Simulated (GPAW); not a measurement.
**Short convergence ladders for PbTe (I4mm, 2 atoms in the cell)**

```yaml
crystal:
  lattice:
    - [0.00000, 3.22031, 3.22031]
    - [3.22031, 0.00000, 3.22031]
    - [3.22031, 3.22031, 0.00000]
  atoms:
    - { symbol: Te, position: [0.50776, 0.50776, 0.49224] }
    - { symbol: Pb, position: [0.00000, 0.00000, 0.00000] }
```

Base method: PBE, LCAO dzp, GPAW PAW datasets PBE (gpaw-data 1.0.1) run with GPAW.

Base settings: mode = lcao; h = 0.18 Å; basis = dzp; xc = PBE; kpts = 3 3 3; mesh shift (steps) = 0 0 0; occupations.name = fermi-dirac; occupations.width = 0.05 eV; symmetry.symmorphic = false; symmetry.tolerance = 0.0005.

**The real-space grid spacing h**

The second cell is the first with its lattice scaled by 0.98.

The mesh stays at the base's, so the ladder's end is converged at best in this setting alone.

Only quantities that move along the ladder and can be compared are tabulated.

```tsv
h	free energy less the last step's (meV/atom)	energy of the compressed cell less the first (meV/atom)	largest difference of a force vector from the last step's (eV/Å)
0.268 Å	586.17	1.01	0.036
0.215 Å	135.51	42.99	0.021
0.172 Å	38.69	52.41	0.027
0.147 Å	12.39	55.29	0.009
0.127 Å	3.38	56.12	0.001
0.116 Å	0.00	56.54	0.000
```

Coarsest h that holds the forces within 0.01 eV/Å of the last step, with all finer ones: 0.147 Å; the step before is off by 0.027 eV/Å.

Coarsest h that holds the energy of the compressed cell less the first within 2 meV/atom of the last step, with all finer ones: 0.147 Å; the step before is off by 4.1 meV/atom.

Coarsest h that holds the free energy within 5 meV/atom: not settled: the last two steps still differ by 3.4 meV/atom, over half the tolerance, so the ladder does not show it.

**The grid spacing h for other potential files**

In this ladder: setups = {Te: 16}.

The second cell is the first with its lattice scaled by 0.98.

The mesh stays at the base's, so the ladder's end is converged at best in this setting alone.

Only quantities that move along the ladder and can be compared are tabulated.

| h | free energy less the last step's (meV/atom) | energy of the compressed cell less the first (meV/atom) | largest difference of a force vector from the last step's (eV/Å) |
|---|---|---|---|
| 0.268 Å | 535.90 | -6.70 | 0.041 |
| 0.215 Å | 123.01 | 28.82 | 0.020 |
| 0.18 Å | 33.56 | 37.64 | 0.002 |
| 0.147 Å | 8.50 | 40.22 | 0.011 |
| 0.127 Å | 0.00 | 41.08 | 0.000 |

Coarsest h that holds the forces within 0.01 eV/Å: not settled: the last two steps still differ by 0.011 eV/Å, over half the tolerance, so the ladder does not show it.

Coarsest h that holds the energy of the compressed cell less the first within 2 meV/atom of the last step, with all finer ones: 0.147 Å; the step before is off by 3.4 meV/atom.

Coarsest h that holds the free energy within 5 meV/atom: not settled: the last two steps still differ by 8.5 meV/atom, over half the tolerance, so the ladder does not show it.

**The setting basis**

Moved along: basis.

The second cell is the first with its lattice scaled by 0.98.

The mesh stays at the base's, so the ladder's end is converged at best in this setting alone.

The sets are ordered by size and need not be nested.

The 3 × 3 × 3 mesh misses the L point, where PbTe has its gap, so the gap on the mesh is far above the true PBE gap and shows only the effect of the basis.

Only quantities that move along the ladder and can be compared are tabulated.

| basis (functions) | free energy less the last step's (meV/atom) | energy of the compressed cell less the first (meV/atom) | largest difference of a force vector from the last step's (eV/Å) | gap on the mesh (eV) |
|---|---|---|---|---|
| sz(dzp) (13) | 393.01 | 76.10 | 0.021 | 1.923 |
| szp(dzp) (23) | 174.19 | 54.90 | 0.005 | 1.949 |
| dz(dzp) (26) | 199.93 | 53.14 | 0.007 | 1.918 |
| dzp (36) | 0.00 | 52.41 | 0.000 | 1.905 |

Coarsest basis (functions) that holds the energy of the compressed cell less the first within 2 meV/atom of the last step, with all finer ones: dz(dzp) (26); the step before is off by 2.5 meV/atom.

Coarsest basis (functions) that holds the gap on the mesh within 0.02 eV: not settled: the last two steps still differ by 0.014 eV, over half the tolerance, so the ladder does not show it.

Coarsest basis (functions) that holds the forces within 0.01 eV/Å: not settled: the last two steps still differ by 0.007 eV/Å, over half the tolerance, so the ladder does not show it.

On the base run: the starting cell has typed, rounded lattice constants, without a prior relaxation at this level. Its lattice was rescaled by up to half a per cent. One atom was moved a little off its site on purpose. Spin-orbit coupling is off. Values carry the incompleteness of an atom-centred basis.

Left out of this page: 13 runs of the series outside the window shown, repeating another row's setting, or not comparable.
